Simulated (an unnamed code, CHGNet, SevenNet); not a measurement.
Lattice parameter c of TaN (P-62m, No. 189) at several levels of theory

No measured value is used here.

```tsv
level (code)	value (Å)
CHGNet-r²SCAN	2.914
SevenNet-0	2.928
SevenNet-l3i5	2.925
PBE-D3(BJ) (unnamed code)	2.904
r²SCAN+rVV10 (unnamed code)	2.905
HSE06 (unnamed code)	___
```

### Question
Some entries are withheld; supply them.

### Answer

- HSE06 (unnamed code), value (Å): 2.898

Density-functional levels without +SOC have no spin–orbit coupling. Cutoffs and k meshes differ between the levels. The unnamed code's density-functional and Hartree–Fock values are scalar-relativistic unless marked +SOC, with PAW data made under PBE.

Machine-learned potentials (CHGNet-r²SCAN, SevenNet-0, SevenNet-l3i5) are trained on DFT data: a solid inside that data is no test of them.
